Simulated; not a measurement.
ZnSiP2, pressure series

The reference is ZnSiP2 in the chalcopyrite structure (space group I-42d, No. 122; a = 5.4187 Å, c = 10.5394 Å).

Cell and atoms are relaxed at each pressure.

Levels (PAW): PBE (420 eV, scalar-relativistic without spin-orbit coupling); r2SCAN (500 eV, no SOC); HSE06 (420 eV, spin-orbit coupling left out); PBE+SOC (420 eV, with spin-orbit coupling).

Band gaps by level, all at the geometries relaxed with PBE:

```
case                  PBE   r2SCAN    HSE06  PBE+SOC
----------------  -------  -------  -------  -------
base              1.36 eV  1.60 eV  2.03 eV  1.35 eV
pressure 1.8 GPa  1.31 eV  1.55 eV  1.98 eV  1.31 eV
pressure 4.2 GPa  1.25 eV  1.50 eV  1.92 eV  1.25 eV
pressure 9 GPa    1.14 eV  1.39 eV  1.81 eV  1.14 eV
```

Single points use the geometry relaxed with PBE. Differences between runs with and without spin-orbit coupling are approximate. Load acts through the strain it causes; cell and atoms are relaxed under it. Whether these cells are dynamically stable was not tested. Competing high-pressure phases were not computed.
